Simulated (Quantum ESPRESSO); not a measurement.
## Worked example: self-consistent single point of HfO2 (Pca2_1, 12 atoms in the cell) in Quantum ESPRESSO

Method: PBE, GBRV 1.5 ultrasoft (PBE) pseudopotentials (plane waves; Quantum ESPRESSO 7.5).

The input file:

```fortran
&CONTROL
   calculation = 'scf'
   prefix = 'hfo2'
   outdir = './work'
   pseudo_dir = './'
   verbosity = 'high'
   tprnfor = .true.
   tstress = .true.
/
&SYSTEM
   ibrav = 0
   nat = 12
   ntyp = 2
   ecutwfc = 40
   ecutrho = 320
   occupations = 'smearing'
   smearing = 'gaussian'
   degauss = 0.019992
/
&ELECTRONS
   conv_thr = 1.0d-10
   mixing_beta = 0.4
/
ATOMIC_SPECIES
Hf   178.4900  hf_pbe_v1.uspp.F.UPF
O     15.9990  o_pbe_v1.2.uspp.F.UPF
ATOMIC_POSITIONS {angstrom}
Hf    0.15715095    1.34759038    1.26402975
Hf    5.08121405    3.69956461    3.79208925
Hf    2.77633345    3.69956461    1.26402975
Hf    2.46203155    1.34759038    3.79208925
O     1.89104976    0.34320654    0.53594861
O     3.34731523    4.70394846    3.06400811
O     4.51023226    4.70394846    0.53594861
O     0.72813273    0.34320654    3.06400811
O     1.19958558    2.71032224    0.00000000
O     4.03877941    2.33683277    2.52805950
O     3.81876808    2.33683277    0.00000000
O     1.41959692    2.71032224    2.52805950
K_POINTS {automatic}
3 3 3  0 0 0
CELL_PARAMETERS {angstrom}
   5.23836500     0.00000000     0.00000000
   0.00000000     5.04715500     0.00000000
   0.00000000     0.00000000     5.05611900
```

Log, with long lists cut:

```
     Message from routine setup:
     using ibrav=0 with symmetry is DISCOURAGED, use correct ibrav instead
     G-vector sticks info
     --------------------
     sticks:   dense  smooth     PW     G-vecs:    dense   smooth      PW
     Sum        2415    1201    337                87149    30815    4557

     bravais-lattice index     =            0
     lattice parameter (alat)  =       9.8991  a.u.
     unit-cell volume          =     902.1033 (a.u.)^3
     number of atoms/cell      =           12
     number of atomic types    =            2
     number of electrons       =        96.00
     number of Kohn-Sham states=           58
     kinetic-energy cutoff     =      40.0000  Ry
     charge density cutoff     =     320.0000  Ry
     scf convergence threshold =      1.0E-10
     mixing beta               =       0.4000
     number of iterations used =            8  plain     mixing
     Exchange-correlation= SLA  PW   PBE  PBE
                           (   1   4   3   4   0   0   0)

     crystal axes: (cart. coord. in units of alat)
               a(1) = (   1.000000   0.000000   0.000000 )
               a(2) = (   0.000000   0.963498   0.000000 )
               a(3) = (   0.000000   0.000000   0.965209 )

     reciprocal axes: (cart. coord. in units 2 pi/alat)
               b(1) = (  1.000000  0.000000  0.000000 )
               b(2) = (  0.000000  1.037885  0.000000 )
               b(3) = (  0.000000  0.000000  1.036045 )

     ./hf_pbe_v1.uspp.F.UPF
     Pseudo is Ultrasoft + core correction, Zval = 12.0
     Using radial grid of  921 points,  8 beta functions with:
     Q(r) pseudized with  6 coefficients,  rinner =    1.200   1.200   1.200
                                                       1.200   1.200   1.200
                                                       1.200

     ./o_pbe_v1.2.uspp.F.UPF
     Pseudo is Ultrasoft + core correction, Zval =  6.0
   [... lines left out ...]
        10        O      tau(  10) = (  0.7710000  0.4630000  0.5000000  )
        11        O      tau(  11) = (  0.7290000  0.4630000  0.0000000  )
        12        O      tau(  12) = (  0.2710000  0.5370000  0.5000000  )

     number of k points=     8  Gaussian smearing, width (Ry)=  0.0200
                       cart. coord. in units 2pi/alat
        k(    1) = (   0.0000000   0.0000000   0.0000000), wk =   0.0740741
        k(    2) = (   0.0000000   0.0000000   0.3453482), wk =   0.1481481
        k(    3) = (   0.0000000   0.3459616   0.0000000), wk =   0.1481481
        k(    4) = (   0.0000000   0.3459616   0.3453482), wk =   0.2962963
        k(    5) = (   0.3333333   0.0000000   0.0000000), wk =   0.1481481
        k(    6) = (   0.3333333   0.0000000   0.3453482), wk =   0.2962963
        k(    7) = (   0.3333333   0.3459616   0.0000000), wk =   0.2962963
        k(    8) = (   0.3333333   0.3459616   0.3453482), wk =   0.5925926

     Dense  grid:    87149 G-vectors     FFT dimensions: (  60,  60,  60)

     Smooth grid:    30815 G-vectors     FFT dimensions: (  40,  40,  40)

     Initial potential from superposition of free atoms

     starting charge      88.0000, renormalised to      96.0000

     negative rho (up, down):  4.761E-01 0.000E+00
     Self-consistent Calculation

     iteration #  1     ecut=    40.00 Ry     beta= 0.40
     Davidson diagonalization with overlap

---- Real-time Memory Report at c_bands before calling an iterative solver
           584 MiB given to the printing process from OS
            98 MiB allocation reported by mallinfo(arena+hblkhd)
------------------
     ethr =  1.00E-02,  avg # of iterations =  2.0

     negative rho (up, down):  4.595E-01 0.000E+00

     total energy              =    -895.89419120 Ry
     estimated scf accuracy    <       4.19698246 Ry

     iteration #  2     ecut=    40.00 Ry     beta= 0.40
     Davidson diagonalization with overlap

---- Real-time Memory Report at c_bands before calling an iterative solver
           636 MiB given to the printing process from OS
           114 MiB allocation reported by mallinfo(arena+hblkhd)
------------------
     ethr =  4.37E-03,  avg # of iterations =  2.0

     negative rho (up, down):  4.575E-01 0.000E+00

     total energy              =    -896.10609434 Ry
   [... lines left out ...]
     estimated scf accuracy    <       0.08092966 Ry

   [... 8 blocks of this kind left out ...]

     iteration # 12     ecut=    40.00 Ry     beta= 0.40
     Davidson diagonalization with overlap

---- Real-time Memory Report at c_bands before calling an iterative solver
           655 MiB given to the printing process from OS
           121 MiB allocation reported by mallinfo(arena+hblkhd)
------------------
     ethr =  2.30E-12,  avg # of iterations =  4.0

     negative rho (up, down):  4.667E-01 0.000E+00

     total energy              =    -896.16832347 Ry
     estimated scf accuracy    <          9.8E-10 Ry

     iteration # 13     ecut=    40.00 Ry     beta= 0.40
     Davidson diagonalization with overlap

---- Real-time Memory Report at c_bands before calling an iterative solver
           655 MiB given to the printing process from OS
           121 MiB allocation reported by mallinfo(arena+hblkhd)
------------------
     ethr =  1.02E-12,  avg # of iterations =  2.4

     negative rho (up, down):  4.667E-01 0.000E+00
     End of self-consistent calculation

          k = 0.0000 0.0000 0.0000 (  3847 PWs)   bands (ev):

   -48.9935 -48.9745 -48.9743 -48.9726 -18.0334 -18.0090 -18.0086 -17.7509
   -17.7140 -17.6910 -17.6758 -17.6751 -17.6615 -17.5566 -17.5527 -17.5514
    -6.6918  -5.2969  -5.1081  -5.0698  -4.5340  -4.4628  -4.3473  -4.3087
     5.8947   5.9750   6.1128   6.7709   6.9346   6.9954   8.3418   8.3610
     8.4205   8.4415   8.8645   9.1841   9.2770   9.5329   9.6320   9.9653
    10.0002  10.2207  10.3566  10.4395  10.7405  11.2334  11.3969  11.5198
    16.4133  16.6193  16.8118  17.2190  17.2819  17.4139  17.4350  17.5206
    17.7910  18.2291

     occupation numbers
     1.0000   1.0000   1.0000   1.0000   1.0000   1.0000   1.0000   1.0000
     1.0000   1.0000   1.0000   1.0000   1.0000   1.0000   1.0000   1.0000
     1.0000   1.0000   1.0000   1.0000   1.0000   1.0000   1.0000   1.0000
     1.0000   1.0000   1.0000   1.0000   1.0000   1.0000   1.0000   1.0000
     1.0000   1.0000   1.0000   1.0000   1.0000   1.0000   1.0000   1.0000
     1.0000   1.0000   1.0000   1.0000   1.0000   1.0000   1.0000   1.0000
     0.0000   0.0000   0.0000   0.0000   0.0000   0.0000   0.0000   0.0000
     0.0000   0.0000

          k = 0.0000 0.0000 0.3453 (  3841 PWs)   bands (ev):

   -48.9883 -48.9778 -48.9744 -48.9744 -17.9580 -17.9379 -17.9347 -17.8358
   -17.7485 -17.7037 -17.6966 -17.6878 -17.6273 -17.6153 -17.5843 -17.5801
    -6.2481  -5.3674  -5.2252  -5.1121  -4.6583  -4.4687  -4.4294  -4.3501
     6.0859   6.3803   6.8467   6.8646   7.2200   7.6507   7.6897   7.7864
     7.9546   8.4742   8.7002   8.9153   9.3121   9.3421   9.5984   9.6314
     9.6781  10.1130  10.4399  10.5134  10.8586  11.1739  11.2669  11.3174
    16.1524  16.3820  16.6493  16.9514  17.4875  17.4892  17.5442  17.6914
    18.7084  18.8147

     occupation numbers
     1.0000   1.0000   1.0000   1.0000   1.0000   1.0000   1.0000   1.0000
     1.0000   1.0000   1.0000   1.0000   1.0000   1.0000   1.0000   1.0000
     1.0000   1.0000   1.0000   1.0000   1.0000   1.0000   1.0000   1.0000
     1.0000   1.0000   1.0000   1.0000   1.0000   1.0000   1.0000   1.0000
   [... lines left out ...]
     the Fermi energy is    14.6677 ev
!    total energy              =    -896.16832347 Ry
   [... lines left out ...]

     Forces acting on atoms (cartesian axes, Ry/au):

     atom    1 type  1   force =     0.00438870   -0.00839221   -0.00246925
     atom    2 type  1   force =    -0.00438870    0.00839221   -0.00246925
     atom    3 type  1   force =     0.00438870    0.00839221   -0.00246925
     atom    4 type  1   force =    -0.00438870   -0.00839221   -0.00246925
     atom    5 type  2   force =     0.00646760   -0.00325574   -0.00003767
     atom    6 type  2   force =    -0.00646760    0.00325574   -0.00003767
     atom    7 type  2   force =     0.00646760    0.00325574   -0.00003767
     atom    8 type  2   force =    -0.00646760   -0.00325574   -0.00003767
     atom    9 type  2   force =     0.00394455    0.00102840    0.00250692
     atom   10 type  2   force =    -0.00394455   -0.00102840    0.00250692
     atom   11 type  2   force =     0.00394455   -0.00102840    0.00250692
     atom   12 type  2   force =    -0.00394455    0.00102840    0.00250692

     Total force =     0.026163     Total SCF correction =     0.000009

     negative rho (up, down):  4.667E-01 0.000E+00
          total   stress  (Ry/bohr**3)                   (kbar)     P=       37.90
   0.00029520   0.00000000   0.00000000           43.43        0.00        0.00
   0.00000000   0.00020362   0.00000000            0.00       29.95        0.00
   0.00000000   0.00000000   0.00027414            0.00        0.00       40.33

   JOB DONE.
```

The run converged in 13 iterations.

The cell is the polar orthorhombic phase of HfO2, the one known as ferroelectric, set up without a prior relaxation. Its lattice was rescaled by a random factor within 2.5 % of one. With a pressure of about 4 GPa the cell is away from its equilibrium volume at this level.

Cost on one core of a shared machine: roughly 70 s.
